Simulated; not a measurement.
# CsCl-type SrTe (model structure)

The numbers are results of LDA (PAW), not measurements.

Run with plane-wave cutoff 500 eV, 10×10×10 k mesh, Fermi–Dirac smearing 0.05 eV, scalar-relativistic PAW data made under PBE.

Cell (relaxed at this level):

```
CELL_PARAMETERS angstrom
      3.96501     0.00000     0.00000
      0.00000     3.96501     0.00000
      0.00000     0.00000     3.96501
ATOMIC_POSITIONS crystal
  Sr 0.00000 0.00000 0.00000
  Te 0.50000 0.50000 0.50000
```

* **band gap**: 0.20 eV (on the SCF k mesh)

Note: the relaxation could raise the start's symmetry but not lower it, so the cell can be a saddle point.

Spin–orbit coupling is not included; with these elements it can move the gap by several tenths of an eV or more.

It cost around 20 core-seconds (rough) of CPU time.

A model structure was made by putting elements into a prototype or built by hand; it is no filed structure, need not be a known phase, and can be a saddle point held by its symmetry.

The program is a code for electronic structure.
